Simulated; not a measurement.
The parent structure is AlP in the zinc blende structure (space group F-43m, No. 216; a = 5.4786 Å). Axes: x, y, z lie along the cube axes.

Method: DFT with r2SCAN, PAW potentials and a 500 eV plane-wave cutoff, spin-orbit coupling left out.

Before the change:

The band gap comes out as 1.93 eV and the shortest interatomic distance is 2.372 Å.

Modification: uniaxial strain ε_zz = +0.81 %, all other strain components held at zero, atoms relaxed at fixed cell.

Question: How does this affect the band gap?

Answer: The band gap decreases by 0.014 eV to 1.91 eV.

Question: How does this affect the shortest interatomic distance?

Answer: The shortest interatomic distance rises by 0.0064 Å to 2.379 Å.

Question: Predict the new stress.

Answer: The stress (xx, yy, zz, yz, xz, xy; compression positive) comes out as (-0.53, -0.53, -1.11, 0.00, 0.00, 0.00) GPa.

No phonon test of stability was made.
